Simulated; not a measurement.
## Yb: pressure 45 GPa

The parent structure is Yb in the fcc (Cu type) structure (space group Fm-3m, No. 225; a = 5.068 Å).

The change: a hydrostatic pressure of 45 GPa.

Method: PBEsol/PAW, without spin-orbit coupling. k-mesh 16×16×16 (Γ-centred); smearing 0.05 eV (Fermi–Dirac).

```json
[
 {"quantity": "volume per atom", "base": "32.55 Å³", "changed": "16.82 Å³", "shift": "-15.723 Å³"},
 {"quantity": "density", "base": "8.83 g/cm³", "changed": "17.08 g/cm³", "shift": "+8.25 g/cm³"},
 {"quantity": "lattice parameter a", "base": "5.068 Å", "changed": "4.067 Å", "shift": "-1.001 Å"},
 {"quantity": "enthalpy H = E + PV relative to the base's energy", "base": "–", "changed": "+6.02 eV/atom", "shift": "–"},
 {"quantity": "band gap", "base": "zero", "changed": "zero", "shift": "–"}
]
```

Final structure:

```xyz
1
Lattice="0.0000 2.0337 2.0337 2.0337 0.0000 2.0337 2.0337 2.0337 0.0000" Properties=species:S:1:pos:R:3 pbc="T T T"
Yb     0.0000     0.0000     0.0000
```

Cost of the whole job for the changed cell (relaxation, final SCF and bands): about 25 core-seconds (a rough figure).

The state of the 4f shell was not checked for lower solutions. Load acts through the strain it causes; cell and atoms are relaxed under it. No phonon test of stability was made. No other phases were tried under pressure. Seeded moments were not kept for the base. The final runs are not spin-polarised.
